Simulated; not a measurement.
Take YN in the rock salt structure (space group Fm-3m, No. 225) as the base.

```
CELL_PARAMETERS angstrom
      0.00000     2.45292     2.45292
      2.45292     0.00000     2.45292
      2.45292     2.45292     0.00000
ATOMIC_POSITIONS crystal
  Y  0.00000 0.00000 0.00000
  N  0.50000 0.50000 0.50000
```

Cartesian axes are those of the cell as printed.

The values are results of PBE (plane waves to 420 eV, PAW, spin-orbit coupling left out), not measurements.

Modification: tensor shear ε_xy = +2.00 % (engineering shear γ = 0.0400); the atoms relax in the strained cell.

### Question
Predict the stress tensor and what it implies for the stiffness.

### Answer
Stress of the strained cell less that of the base (GPa, compression positive):
```
   0.10   -4.96    0.00
  -4.96    0.10    0.00
   0.00    0.00   -0.14
```

Then −Δσ/γ with γ = 2ε = 0.0400 gives secant stiffness values (nonlinear terms included at this strain): C66 ≈ 124 GPa.

As a check, the harmonic strain energy −½ V₀ Δσ:ε is 9.1 meV/atom; the computed energy rise is 9.2 meV/atom.

No phonon test of stability was made.

The program is a quantum-chemistry and plane-wave code.
